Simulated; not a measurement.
The reference is a hypothetical layered form of SiO₂ (space group P4_2/nmc, No. 137; a = 2.8211 Å, c = 8.6033 Å), with sheets of corner-sharing SiO₄ tetrahedra (Si–O 1.65 Å). It isn't quartz or another known silica.

Levels (PAW): PBEsol (420 eV, without spin-orbit coupling); HSE06 (420 eV, without spin-orbit coupling).

The geometry is relaxed with PBEsol.

| Quantity | Value |
|---|---|
| PBEsol lowest conduction level above the VBM at special points | Γ 5.03 eV; Z 5.67 eV; M 7.22 eV |

With HSE06 at the same geometry, the lowest conduction level above the VBM at special points goes from Γ 5.03 eV; Z 5.67 eV; M 7.22 eV to Γ 7.04 eV; Z 7.72 eV; M 9.27 eV.

Some levels are single points on a geometry relaxed with another level. HSE06 gaps are upper bounds (no full band path). Relaxations can't break the symmetry they start with, and stability was not tested. SiO2 in this structure type is a model phase that may not exist.
